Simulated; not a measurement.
An input (plane-wave PAW DFT at the r2SCAN+rVV10 level (500 eV), spin-orbit coupling left out):

Input:
```yaml
crystal:
  lattice:
    - [6.0752123415, 0, 0]
    - [0, 3.4478590127, 0]
    - [-0.0355048465, 0, 6.2231007017]
  atoms:
    - { symbol: Ti, position: [0.9890740844, 0, 0.9793634707] }
    - { symbol: Ti, position: [0.5112237758, 0.5, 0.9846332401] }
    - { symbol: S, position: [0.6681544634, 0, 0.2120388836] }
    - { symbol: Te, position: [0.171118415, 0.5, 0.285316383] }
    - { symbol: S, position: [0.8327247469, 0.5, 0.7618957401] }
    - { symbol: S, position: [0.3277045146, 0, 0.7767522824] }
basis: { ecutwfc: 500, ecutrho_ratio: 4, xc_grid: 4, fft_grid_basis: typed }
kpoints: { mp_grid: { grid: [8, 14, 8] } }
hamiltonian:
  xc: r2scan
  dispersion: rvv10
  pseudopotentials: { kind: paw }
scf: { occupations: { method: fermi_dirac, width: 0.05 }, convergence: { dr2_threshold: 0.0000000006 } }
output: { forces: true, stress: true }
checkpoint: { write: state.ck, write_every: 1000 }
```

Q: Which symmetry and how many k-points will the program report, and about how many plane waves at Γ?

A: Space group Pm (ITA 6) with 2 operations, k-points 272 of 896, and 3301 plane waves at Γ.

These are small ordered cells, not random alloys; other orderings at the same x differ. No phonon test of stability was made. The final runs are not spin-polarised. The cell was made from TiS2 by this change: x(Te) = 0.25, 6 atoms, Pm.
